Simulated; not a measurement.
**GaS: response to strain**

Consider GaS in the beta-GaS type structure (space group P6_3/mmc, No. 194; layered, stacked along the Cartesian z axis).

```xyz
8
Lattice="3.5906 0.0000 0.0000 -1.7953 3.1096 0.0000 0.0000 0.0000 15.4487" Properties=species:S:1:pos:R:3 pbc="T T T"
Ga     0.0000     2.0731     2.6381
Ga     1.7953     1.0365    10.3625
Ga     1.7953     1.0365    12.8106
Ga     0.0000     2.0731     5.0862
S      0.0000     2.0731     9.2747
S      1.7953     1.0365     1.5503
S      1.7953     1.0365     6.1741
S      0.0000     2.0731    13.8984
```

Cartesian axes are those of the cell as printed.

Strains are applied to the cell and any free atomic positions relax; under biaxial strain the out-of-plane vector relaxes too.

The values are results of PBE-D3(BJ) (PAW; 420 eV plane waves; without spin-orbit coupling), not measurements.

Only one of these has a direct gap. Which?
A) biaxial strain −1.46 %, plane normal [001], relaxed out of plane
B) isotropic strain +0.74 %
C) biaxial strain −1.14 %, plane normal [001], relaxed out of plane
D) strain tensor (xx, yy, zz, yz, xz, xy) = (−0.20, +2.14, +0.01, −0.55, −0.32, +0.91) %

B, isotropic strain +0.74 %. Computed: biaxial strain −1.14 %, plane normal [001], relaxed out of plane: indirect, Γ → M; biaxial strain −1.46 %, plane normal [001], relaxed out of plane: indirect, Γ → M; strain tensor (xx, yy, zz, yz, xz, xy) = (−0.20, +2.14, +0.01, −0.55, −0.32, +0.91) %: indirect, Γ → T₂; isotropic strain +0.74 %: direct at Γ

No phonon test of stability was made. k-point labels follow each cell's own Brillouin zone.
